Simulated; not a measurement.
Base system: La$_{2}$O$_{3}$ (space group P-3m1, No. 164; a = 3.906 Å, c = 6.040 Å).

Now apply this change: a hydrostatic pressure of 3 GPa.

Levels (PAW): PBEsol (420 eV, no SOC); PBEsol+SOC (420 eV, spin-orbit coupling included).

The geometry is relaxed with PBEsol.

| Quantity | Value |
|---|---|
| PBEsol smallest direct gap | 3.85 eV |
| PBEsol band gap | 3.77 eV |
| PBEsol gap character | indirect, L → K |

### Question
How does going to PBEsol+SOC change the smallest direct gap, band gap and gap character?

### Answer
The smallest direct gap decreases by 0.01 eV to 3.84 eV; the band gap drops by 0.02 eV to 3.75 eV; the gap character stays indirect, L → K.

Single points use the geometry relaxed with PBEsol. The spin-orbit shifts are approximate. Load acts through the strain it causes; cell and atoms are relaxed under it. No phonon test of stability was made.
